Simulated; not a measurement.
Al (fcc), Σ3 (112) [1-10] symmetric tilt. One Zn atom replaces one Al atom in a bicrystal of 24 atoms (one solute to 20 Å² of one boundary, a high coverage); atoms relaxed, cell held. Energies count from the site farthest from both boundaries, which lies only 5.0 Å away; negative means that the solute is drawn to the site. The cell is neutral. k-points: Γ-centred 5×11×2 mesh; occupations: Fermi-Dirac, 0.10 eV; spin polarisation not allowed. Scalar-relativistic, no spin-orbit coupling.

Sites tried, by distance from the nearest boundary plane (Å): 0.11, 0.98, 1.08, 1.52.

Q: Does Zn segregate by PBE, and with what energy at each site?

A: 0.11 Å: -0.09 eV; 0.98 Å: -0.08 eV; 1.08 Å: 0.01 eV; 1.52 Å: -0.03 eV. The most favoured site tried binds it by 0.09 eV.
